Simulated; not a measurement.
Time series of an NVE run of AlN (zinc blende; a metastable form), cell Al32N32, with the crystal as the starting point, held near 10 GPa [in the run: it stayed crystalline; density 3.33 g/cm³, volume -3 % from the start crystal's]. Method: PBE (plane waves, PAW). Free energies are counted from the first row's. On the run's last frame a denser k-mesh moved the forces by 0.013 eV/Å rms, the static pressure by 0.13 GPa and the free energy by -15 meV/atom, which is about how far such values are converged.

| t (fs) | F − F0 (eV) | E_kin (eV) | P (GPa) | gap at the supercell's Γ (eV) |
|---|---|---|---|---|
| 0.0 | 0.000 | 2.537 | 10.13 | 3.12 |
| 39.0 | -0.032 | 2.569 | 10.13 | 3.13 |
| 78.0 | 0.136 | 2.402 | 10.36 | 3.11 |
| 117.0 | -0.089 | 2.626 | 10.09 | 3.17 |
| 156.0 | -0.040 | 2.577 | 10.26 | 3.08 |
| 195.0 | -0.271 | 2.807 | 10.14 | 3.15 |
| 234.0 | -0.195 | 2.732 | 10.27 | 3.15 |
| 273.0 | 0.214 | 2.324 | 10.12 | 3.07 |
| 312.0 | -0.038 | 2.574 | 10.09 | 3.12 |
| 351.0 | 0.177 | 2.360 | 10.18 | 3.07 |
| 390.0 | -0.141 | 2.678 | 10.22 | 3.12 |
| 429.0 | -0.144 | 2.680 | 10.12 | 3.12 |
| 468.0 | -0.260 | 2.796 | 10.28 | 3.13 |
| 507.0 | 0.281 | 2.257 | 10.16 | 3.14 |
| 546.0 | -0.067 | 2.603 | 10.17 | 3.08 |
| 585.0 | 0.190 | 2.346 | 10.11 | 3.11 |
| 624.0 | -0.356 | 2.892 | 10.18 | 3.12 |
| 663.0 | -0.004 | 2.540 | 10.23 | 3.09 |
| 702.0 | -0.318 | 2.854 | 10.20 | 3.16 |
| 741.0 | 0.114 | 2.423 | 10.15 | 3.09 |
| 780.0 | 0.035 | 2.501 | 10.29 | 3.11 |
| 819.0 | 0.262 | 2.275 | 10.07 | 3.15 |
| 858.0 | -0.042 | 2.578 | 10.12 | 3.08 |
| 897.0 | -0.157 | 2.693 | 10.27 | 3.15 |
| 936.0 | -0.022 | 2.558 | 10.31 | 3.11 |
| 975.0 | -0.370 | 2.905 | 9.98 | 3.09 |
| 1014.0 | 0.177 | 2.360 | 10.30 | 3.12 |
| 1053.0 | -0.051 | 2.586 | 10.17 | 3.06 |
| 1092.0 | 0.205 | 2.331 | 10.24 | 3.13 |
| 1131.0 | -0.164 | 2.699 | 10.22 | 3.09 |
| 1170.0 | -0.083 | 2.619 | 10.30 | 3.10 |
| 1209.0 | -0.235 | 2.770 | 10.14 | 3.14 |
| 1248.0 | 0.133 | 2.403 | 10.38 | 3.08 |
| 1287.0 | -0.089 | 2.624 | 10.06 | 3.12 |
| 1326.0 | 0.260 | 2.276 | 10.36 | 3.04 |
| 1365.0 | 0.063 | 2.473 | 10.18 | 3.12 |
| 1404.0 | -0.198 | 2.733 | 10.05 | 3.09 |
| 1443.0 | -0.130 | 2.665 | 10.25 | 3.09 |
| 1482.0 | -0.066 | 2.602 | 10.16 | 3.16 |
| 1521.0 | 0.289 | 2.248 | 10.17 | 3.05 |
| 1560.0 | -0.068 | 2.602 | 10.12 | 3.08 |
| 1599.0 | 0.239 | 2.298 | 10.28 | 3.07 |
| 1638.0 | -0.155 | 2.690 | 10.12 | 3.10 |
| 1677.0 | -0.130 | 2.665 | 10.21 | 3.19 |
| 1716.0 | -0.251 | 2.785 | 10.12 | 3.08 |
| 1755.0 | 0.294 | 2.242 | 10.33 | 3.11 |
| 1794.0 | 0.029 | 2.505 | 10.04 | 3.13 |
| 1833.0 | 0.276 | 2.260 | 10.24 | 3.03 |
| 1872.0 | 0.113 | 2.422 | 10.04 | 3.16 |
| 1911.0 | -0.263 | 2.798 | 10.19 | 3.08 |
| 1950.0 | -0.174 | 2.708 | 10.08 | 3.11 |
| 1989.0 | -0.293 | 2.828 | 10.21 | 3.18 |
| 2028.0 | 0.528 | 2.009 | 10.06 | 3.06 |
| 2067.0 | -0.102 | 2.637 | 10.21 | 3.18 |
| 2106.0 | 0.157 | 2.378 | 10.18 | 3.08 |
| 2145.0 | -0.222 | 2.757 | 10.21 | 3.14 |
| 2184.0 | -0.054 | 2.588 | 10.30 | 3.11 |
| 2223.0 | -0.208 | 2.742 | 10.21 | 3.12 |
| 2262.0 | 0.149 | 2.386 | 10.15 | 3.17 |
| 2301.0 | 0.140 | 2.395 | 10.31 | 3.11 |
| 2340.0 | 0.189 | 2.346 | 10.13 | 3.13 |
| 2379.0 | 0.076 | 2.459 | 10.21 | 3.10 |
| 2418.0 | -0.055 | 2.590 | 10.09 | 3.09 |
| 2457.0 | -0.257 | 2.791 | 10.16 | 3.12 |
| 2496.0 | -0.026 | 2.560 | 10.06 | 3.06 |
| 2535.0 | -0.095 | 2.630 | 10.21 | 3.18 |
| 2574.0 | 0.281 | 2.254 | 10.11 | 3.08 |
| 2613.0 | -0.062 | 2.596 | 10.21 | 3.12 |
| 2652.0 | 0.013 | 2.522 | 10.17 | 3.17 |

Question: Estimate the mean temperature and pressure of the run and judge its energy conservation.

Answer: With 3N − 3 = 189 degrees of freedom, T = 2⟨E_kin⟩/((3N − 3)k_B) = 310 K over all steps; mean pressure 10.19 ± 0.01 GPa; F + E_kin drifts by -0.02 meV/atom per ps, negligible against the kinetic energy of 40 meV/atom. The gap at the supercell's Γ point averages 3.11 eV.
